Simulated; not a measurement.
ZnO under load (space group Cmc2_1), r2SCAN with spin-orbit coupling, rigid bands. Condition of this run: uniaxial stress along a of -4.4 GPa (compression positive) (the target of the relaxation). Band gap 1.19 eV, N_c = 2.20e18 cm⁻³ and N_v = 5.71e19 cm⁻³ at 300 K, conductivity masses along z (a = (3.36, 0.00, 0.00) Å; b = (-1.68, 2.74, 0.00) Å; c = (0.00, 0.00, 5.16) Å) of 0.207 mₑ (electrons) and 3.35 mₑ (holes). Take k_BT = 0.02585 eV.

Q: What thermal injection velocity √(2k_BT/πm) limits a ballistic channel along the direction named?

A: 1.18e7 cm/s for electrons and 2.94e6 cm/s for holes, a ratio of √(m_h/m_e) = 4.02, for dilute carriers.

Q: Find the intrinsic carrier density and the intrinsic Fermi level.

A: n_i = √(N_c N_v) exp(−E_g/2k_BT) = 1.12e19 × exp(−23.02) = 1.1e9 cm⁻³. The level lies (k_BT/2) ln(N_v/N_c) = 42 meV from mid-gap (positive towards the conduction band). Each 0.1 eV added to the gap lowers n_i by a factor of 6.9.

Rigid bands with the computed gap, which r2SCAN puts far below the measured gap of ZnO, so the real intrinsic density is lower by many orders of magnitude; masses take one relaxation time for all states. Geometry: cell and atoms relaxed with PBEsol.
